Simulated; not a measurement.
# Band offsets of ZnS against BeSe

Offsets in eV, ZnS less BeSe, by the potential line-up in superlattices of n layers of BeSe and m of ZnS; cells without a usable line-up are left out; lattices are PBE's; HSE06 edges stand on the PBE line-up; where a layer carries a field, the mean of both interfaces. Materials are held in the type named, stable or not.

Values marked by level come from PBE (plane waves to 420 eV, PAW); HSE06 (plane waves to 420 eV, PAW). Geometries and values that name no level are of the first. Scalar-relativistic, without spin–orbit coupling; PBE gaps are too small against experiment. HSE06 ran on meshes of its own (6×6×4, 5×5×4, 6×4×6, 6×4×5 and others); its edges and gaps are taken over the mesh and over extra points off it, mostly where PBE has its edges.

| type and plane | in-plane lattice | n/m | interfaces | ΔEv PBE | ΔEc PBE | ΔEv HSE06 | ΔEc HSE06 |
|---|---|---|---|---|---|---|---|
| (1) zinc blende (001) | BeSe | 6/6 | left-anion | -0.14 | -0.79 | -0.30 | -0.56 |
| (2) zinc blende (001) | BeSe | 6/6 | left-cation | -0.14 | -0.78 | -0.30 | -0.56 |
| (3) zinc blende (001) | BeSe | 6/6 | plain | -0.14 | -0.79 | -0.30 | -0.56 |
| (4) zinc blende (001) | ZnS | 6/6 | left-anion | -0.45 | -0.63 | -0.62 | -0.41 |
| (5) zinc blende (001) | ZnS | 6/6 | left-cation | -0.43 | -0.61 | -0.60 | -0.38 |
| (6) zinc blende (001) | ZnS | 6/6 | plain | -0.45 | -0.63 | -0.62 | -0.40 |
| (7) zinc blende (110) | BeSe | 7/7 | plain | -0.01 | -0.74 | -0.16 | -0.52 |
| (8) zinc blende (111) | BeSe | 4/5 | plain | +0.02 | – | -0.14 | -0.47 |
| (9) zinc blende (111) | ZnS | 4/5 | plain | -0.30 | -0.83 | -0.46 | -0.62 |
